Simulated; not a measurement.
Partial pair distribution functions of a relaxed model of amorphous B24O36, broadened by 0.06 Å; density 1.90 g/cm³. These are PBE, scalar-relativistic without spin-orbit coupling (plane waves to 420 eV, PAW) values and carry that method's errors.

Preparation: random packing, a CHGNet melt and quench, and a DFT relaxation. O atoms were pushed apart under 1.9 Å during the dynamics, to hinder bonds among them. The hot cell started wider than the set density and was brought back towards it in steps. It is the lowest in DFT energy of 2 quenches. It is a model cell: composition and starting density were chosen by hand, and all elements were melted together. No dispersion term was used. Its density started from a set value of 1.90 and ended at 1.90 g/cm³. The simulated quench (nominally 81 K/ps over its main leg) is rapid and tends to freeze in more defects than a deposited or slowly cooled glass has. One small periodic cell is one sample of the glass; other quenches scatter about these values. The volume was held where the preparation left it and the shape relaxed, at a PBE pressure of 1.7 GPa. Stress components on the final sampling reach 1.7 GPa.

```
r (Å)  g B-O  g B-B  g O-O
-----  -----  -----  -----
1.10    0.00   0.00   0.00
1.20    0.39   0.00   0.00
1.30    9.19   0.00   0.00
1.40   14.65   0.00   0.00
1.50    1.58   0.00   0.00
1.60    0.01   0.00   0.00
1.70    0.00   0.00   0.00
1.80    0.00   0.00   0.00
1.90    0.00   0.00   0.00
2.00    0.00   0.00   0.00
2.10    0.00   0.00   0.00
2.20    0.00   0.12   0.26
2.30    0.00   0.94   3.81
2.40    0.01   2.96   6.18
2.50    0.08   4.77   1.17
2.60    0.19   2.56   0.03
2.70    0.34   0.38   0.06
2.80    0.21   0.01   0.15
2.90    0.65   0.00   0.64
3.00    1.52   0.05   0.93
3.10    1.37   0.17   0.94
3.20    1.04   0.28   0.99
3.30    1.05   0.30   0.87
3.40    0.95   0.35   0.78
3.50    0.89   0.65   0.85
3.60    1.70   1.11   0.73
3.70    2.15   0.93   0.87
3.80    1.08   0.84   0.79
3.90    0.92   0.98   0.67
4.00    1.05   1.34   0.89
4.10    0.98   1.28   0.83
4.20    1.02   1.51   1.03
4.30    0.96   1.48   1.19
```

Within 1.62 Å each B has 3.00 O neighbours on average.
